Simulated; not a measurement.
## O on the 1x1 (0001) surface of hcp Ru, one in a 2x1 cell, started at the site 'bridge Ru-Ru (span 2.7 Å)'

The numbers are results of PBE (plane waves to 420 eV, PAW), not measurements.

Model: 9-atom slab, 6.3 Å thick at the start under the adsorbate (thin: gaps and levels are the slab's own), 6x12x1 mesh, Fermi-Dirac 0.1 eV, dipole correction, 4 atoms held, the rest relaxed; symmetry of the start imposed; no spin, no spin-orbit, no U, no dispersion correction. At the end it is bonded to 3 Ru. In PBE it is, or lies within 0.03 eV of, the lowest of the starts that converged.

adsorption energy against ½ O2(g): -2.57 eV
work function of the top face: 5.79 eV
change of the work function: 0.79 eV
change of the step from the bottom to the top vacuum level, against the clean slab: 0.80 eV
energy released by relaxation: 1.46 eV
height of the binding atom over the mean of the host atoms within 0.3 Å of the top one: 1.203 Å
nearest host atoms of the binding atom: Ru at 1.99 Å, Ru at 2.01 Å, Ru at 3.36 Å
largest move of a host atom: 0.11 Å
note: the adsorbate left its starting site by 0.9 Å
cost: about 9 core-minutes (a rough figure)

A negative adsorption energy means that the adsorbate is more stable on the surface than in its reference.
